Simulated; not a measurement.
The reference is GaN in the zinc blende structure (space group F-43m, No. 216; a = 4.498 Å).

It is then changed as follows: Al replaces 75.0 % of the Ga, ordered in a cell of 8 atoms (starting symmetry P-43m) and fully relaxed.

The other end (x = 1) is AlN in the zinc blende structure (space group F-43m, No. 216): 10.49 Å³/atom, gap 3.19 eV; this end may not be an ambient phase.

Levels (PAW): PBEsol (420 eV, without spin-orbit coupling); PBEsol+SOC (420 eV, with spin-orbit coupling).

The geometry is relaxed with PBEsol.

| Quantity | Result |
|---|---|
| PBEsol width of the top valence band | 0.95 eV |
| PBEsol band gap | 3.32 eV |
| PBEsol gap character | direct at Γ |

Task: What does PBEsol+SOC give at this geometry for the width of the top valence band, valence-band top at Γ, band gap and gap character?

Result: The width of the top valence band stays essentially unchanged (0.95 eV against 0.94 eV); the valence-band top at Γ (three highest Kramers pairs, from the VBM) comes out as 0.00, 0.00, -0.02 eV; the band gap is nearly the same (3.32 eV against 3.31 eV); the gap character (in this cell's own zone, which can be folded) stays direct at Γ.

Single points use the geometry relaxed with PBEsol. Differences between runs with and without spin-orbit coupling are approximate. These are small ordered cells, not random alloys; other orderings at the same x differ. No phonon test of stability was made. This is not the structure that GaN has at room temperature and ambient pressure. This is not the structure that AlN has at room temperature and ambient pressure. Labels are those of the standard path for the cell's own space group.
